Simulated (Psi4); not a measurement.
Psi4 1.11, B3LYP/cc-pvdz: Ga2(mu-NMe2)2(H)4 (C[N](C)[GaH2].C[N](C)[GaH2]), 24 atoms. The geometry is a generated start, not checked to be a minimum at this level.

```
Quantity                                         Result
-----------------------  ------------------------------
task                                             energy
method                                            b3lyp
basis                                           cc-pvdz
scf_type                                   df (default)
guess                    auto, which took SAD (default)
diis_max_vecs                              10 (default)
scf_initial_accelerator                 adiis (default)
e_convergence                           1e-06 (default)
d_convergence                           1e-06 (default)
dft_radial_points                          75 (default)
dft_spherical_points                      302 (default)
basis functions                                     218
grid points                                      502357
```

On 4 threads. Build: conda-forge: OpenMP (LLVM), MKL, Libint2. Each setting ran once; only counts and results are compared.

Values of memory tried: 8 GB, 4 GB, 2 GB, 1 GB, 0.5 GB, 0.3 GB.

How low can the memory setting go, and what changes on the way?

It runs down to 0.3 GB, the lowest tried, with the same result. At 8 GB: SCF: fitted integrals in core. From 0.5 GB down: SCF: fitted integrals on disk.

| memory | path | peak memory |
|---|---|---|
| 8 GB | SCF: fitted integrals in core | 3.2 GiB |
| 4 GB | SCF: fitted integrals in core | 3.2 GiB |
| 2 GB | SCF: fitted integrals in core | 1.6 GiB |
| 1 GB | SCF: fitted integrals in core | 1.1 GiB |
| 0.5 GB | SCF: fitted integrals on disk | 0.90 GiB |
| 0.3 GB | SCF: fitted integrals on disk | 0.75 GiB |

Peak memory is the kernel's count for the largest process, libraries included and scratch files not. The peak passes the setting at 1 GB, 0.5 GB, 0.3 GB: it is no hard cap.
